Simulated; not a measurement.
A junction of GaAs and CdS (wurtzite type) with the (10-10) plane, the lattice of GaAs, plain interfaces has a valence offset of -1.28 eV and a conduction offset of -0.19 eV (CdS less GaAs; cell of 4/4 layers).

Plane-wave PAW runs of the program at 420 eV without spin–orbit coupling: superlattices relaxed at PBE give the line-up of the potential, and HSE06 the edges of the strained bulks, on coarser meshes and at the points of PBE's edges. Conduction edges are the lowest valleys, and lattices are PBE's, which mostly lie over measured ones. Materials are held in the type named, stable or not.

The pair is picked from cases where an offset moves by 0.05 eV or more; larger jumps than 0.2 eV per 1 % of strain, or 0.6 eV, are left out as doubtful line-ups.

Task: How do they change on going to the (11-20) plane (cell of 7/7 layers)?

Result: The valence offset moves by -0.10 eV to -1.38 eV, and the conduction offset moves by -0.09 eV to -0.28 eV.
